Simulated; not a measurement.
Seebeck coefficient (μV/K, mean over directions) of p-type GaN (P6_3mc) against carrier density, PBEsol with spin-orbit coupling, rigid bands. Computed gap 1.88 eV; densities at which minority carriers matter at this gap, or further valleys turn the trend, are left out. Conductivity mass 1.54 mₑ (harmonic mean over directions), N_v = 8.9e19 cm⁻³ at 300 K.

| hole density | 300 K | 500 K |
|---|---|---|
| 1e16 cm⁻³ | 1014 | 1087 |
| 1e17 cm⁻³ | 816 | 888 |
| 1e18 cm⁻³ | (withheld) | 690 |
| 3e18 cm⁻³ | (withheld) | 595 |
| 1e19 cm⁻³ | 420 | 492 |
| 3e19 cm⁻³ | 327 | 398 |
| 1e20 cm⁻³ | 230 | 297 |
| 3e20 cm⁻³ | 152 | 209 |
| 1e21 cm⁻³ | 81 | 124 |

Problem. Fill in the missing entries.

Solution. 
- 1e18 cm⁻³, 300 K: 617
- 3e18 cm⁻³, 300 K: 523

Rigid bands with a gap fixed in temperature, one relaxation time for all states, no polarons or phonon drag, and whether or not such doping can be reached.
